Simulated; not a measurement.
This concerns the surface energy of the Au(111) slab, the mean of its two faces. Reaction: 18 Au (fcc) → cell A.

Cell A: a slab of Au (fcc, Fm-3m) cut along (111), 18 atoms, hexagonal cell of 2.94 Å (7.5 Å²), symmetry P-3m1 within 0.02 Å, 40.8 Å thick under 16 Å of vacuum, in-plane vectors held at the crystal's; planes from bottom to top: Au × 18; all atoms within 0.5 Å of the crystal's sites, in a cell too small to show a reconstruction; spin state with PBE: run without spin, k-point mesh 18×18×1.
```
CELL_PARAMETERS angstrom
      2.94022     0.00000     0.00000
      1.47011     2.54630     0.00000
      0.00000     0.00000    56.81153
ATOMIC_POSITIONS crystal
  Au 0.33333 0.33333 0.14106
  Au 0.66667 0.66667 0.18375
  Au 0.00000 0.00000 0.22575
  Au 0.33333 0.33333 0.26785
  Au 0.66667 0.66667 0.31005
  Au 0.00000 0.00000 0.35225
  Au 0.33333 0.33333 0.39447
  Au 0.66667 0.66667 0.43667
  Au 0.00000 0.00000 0.47891
  Au 0.33333 0.33333 0.52109
  Au 0.66667 0.66667 0.56333
  Au 0.00000 0.00000 0.60553
  Au 0.33333 0.33333 0.64775
  Au 0.66667 0.66667 0.68995
  Au 0.00000 0.00000 0.73215
  Au 0.33333 0.33333 0.77425
  Au 0.66667 0.66667 0.81625
  Au 0.00000 0.00000 0.85894
```

Reference: Au (fcc, Fm-3m), 1 atom in the cell, the relaxed perfect crystal repeated, atoms not moved again, k-point mesh 18×18×19 on the run's own vectors.

All numbers come from an electronic-structure code, plane waves with PAW, the program's default PAW set, cutoff 420 eV, 500 eV for r2SCAN. The structures are at rest with PBE, within the held lattices; other levels are single points on them. Neutral cells; Fermi-Dirac smearing of at most 0.10 eV in the solids, energies taken to zero width. The lattices are those relaxed with PBE, so at other levels the solids can be strained, which adds to the spread. A dispersion term (D3(BJ), or D4 for r2SCAN) was computed beside these levels and is taken off wherever the name lacks it. No zero-point or thermal terms. Cells are local rest points, mostly with their start's symmetry. The runs are scalar-relativistic, without spin-orbit coupling. No correction for cell size.

Question: What is the computed value (r2SCAN)?

Answer: 0.93 J/m², for 18 Au (fcc) → cell A.

Question: What do the other levels give, and how wide is the spread?

Answer: 
| Level | value (J/m²) | less r2SCAN |
|---|---|---|
| PBE+D3(BJ) | 1.38 | 0.45 |
| r2SCAN+D4 | 1.16 | 0.23 |

The levels shown span 0.45 J/m², from r2SCAN (0.93) to PBE+D3(BJ) (1.38).
